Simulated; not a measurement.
Response to strain in HfO2

Take HfO₂ in the fluorite structure (space group Fm-3m, No. 225; a = 5.0438 Å) as the base. Axes: x, y, z lie along the cube axes.

Strains are applied to the cell and any free atomic positions relax; under biaxial strain the out-of-plane vector relaxes too.

Computed with PBEsol, PAW, 420 eV (no spin-orbit coupling).

Candidates:
(a) biaxial strain −3.00 %, plane normal [001], relaxed out of plane
(b) biaxial strain +2.50 %, plane normal [001], relaxed out of plane
(c) biaxial strain −2.00 %, plane normal [001], relaxed out of plane

Before the change:

The band gap is 3.69 eV.

Problem. Order them by band gap, highest first.

Solution. (c) biaxial strain −2.00 %, plane normal [001], relaxed out of plane (3.54 eV), (a) biaxial strain −3.00 %, plane normal [001], relaxed out of plane (3.35 eV), (b) biaxial strain +2.50 %, plane normal [001], relaxed out of plane (3.30 eV)

Spin-orbit coupling, missing from the scalar runs, can matter with Hf. No phonon test of stability was made. This is not the structure that HfO2 has at room temperature and ambient pressure.
